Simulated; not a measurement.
zinc blende CdSe, (001) cell, strained to InP -3.0% (CdSe held in this type, which need not be the stable form; held in plane at the lattice of InP strained by -3 %): strain -6.69 and -6.69 % in plane, +8.76 % along the normal after relaxing.

```xyz
4
Lattice="4.0883 0.0000 0.0000 0.0000 4.0883 0.0000 0.0000 0.0000 6.7388" Properties=species:S:1:pos:R:3 pbc="T T T"
Cd     0.0000     0.0000     0.0000
Se     2.0442     0.0000     1.6847
Cd     2.0442     2.0442     3.3694
Se     0.0000     2.0442     5.0541
```

Values marked by level come from PBE (plane waves to 420 eV, PAW); HSE06 (plane waves to 420 eV, PAW). Geometries and values that name no level are of the first. Scalar-relativistic, without spin–orbit coupling; PBE gaps are too small against experiment. Its k-point mesh 8×8×5, Fermi–Dirac width 0.01 eV. HSE06 ran on meshes of its own (5×5×3); its edges and gaps are taken over the mesh and over extra points off it, mostly where PBE has its edges.

All levels ran on one geometry.

```csv
level,mesh,gap (eV),valence edge over the mean potential (eV),conduction edge (eV)
PBE,8×8×5,0.33,0.93,1.25
HSE06,5×5×3,1.25,0.36,1.61
```
